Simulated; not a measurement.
Structures of equal composition on the (111) surface of germanium: B on one of 4 surface atoms, no caps; B on one of 4 atoms under the surface, no caps. The slabs share one bottom face, and each structure is named by its start. These are constructed structures in small cells; real faces may alloy, dewet or reconstruct in larger ones, and not all known structures of the face are among them. Slabs of 32 Ge sites in a 2x2 cell, with B in place of one Ge atom (BGe31H4); Fermi-Dirac smearing of 0.025 eV. Bottom of the slabs: built like the top, H on every dangling bond, free. Relaxed from the named starts with such symmetry as they have, on meshes of like density; energies extrapolated to zero smearing; no spin-orbit coupling, no U. Spin-polarised runs, if any, are marked in brackets, and their order is one that fits the cell; the others ran without spin. Where a second, spin-polarised start was run, the lower counts.

These are PBE (plane waves to 420 eV, PAW) values and carry that method's errors.

Question: Rank these by energy per 1x1 cell (lowest first), as PBE gives it.

Answer: B on one of 4 atoms under the surface, no caps (0.000 eV (like top atoms buckled by 1.2 Å) [spin start, no net moment], no gap over 0.04 eV on the mesh), B on one of 4 surface atoms, no caps (0.157 eV [spin, 2.4 μB per 2x2 cell], no gap over 0.04 eV on the mesh)
